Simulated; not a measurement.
**Stackings of Zr-slab on WSe2**

Shifts are of the upper layer in fractions of its own cell; each row is held in its registry by symmetry or ends near it. The vacuum step is the top level less the bottom one. Sheets (WSe2 trigonal-prismatic (1H); layers strained to one cell).

Methods: PBE+D3(BJ) (plane waves to 420 eV, PAW); PBE (plane waves to 420 eV, PAW); r2SCAN (plane waves to 500 eV, PAW). Geometries and values that name no level are of the first. No spin–orbit coupling; with elements this heavy it can move edges by tenths of an eV. A dipole correction is on.

| registry and contact | space group | spacing (Å) | energy over the lowest (meV/Å²) | vacuum step (eV) |
|---|---|---|---|---|
| antiparallel, shifted by (1/3,2/3), started at 2.9 Å; facing atoms over hollows or bridges | P3m1 | 2.32 | ? | +0.01 |
| antiparallel, shifted by (2/3,1/3), started at 2.9 Å; facing atoms over hollows or bridges | P3m1 | 1.97 | 8.8 | +0.21 |
| parallel, no shift, started at 2.9 Å; facing atoms over hollows or bridges | P3m1 | 2.01 | 0.0 | +0.26 |
| parallel, shifted by (1/3,2/3), started at 2.9 Å; facing Zr atop Se | P3m1 | 2.79 | 43.0 | -0.01 |
| parallel, shifted by (2/3,1/3), started at 2.9 Å; facing atoms over hollows or bridges | P3m1 | 2.27 | 48.5 | +0.01 |

Some entries are withheld; supply them.


- antiparallel, shifted by (1/3,2/3), started at 2.9 Å; facing atoms over hollows or bridges, energy over the lowest (meV/Å²): 44.4
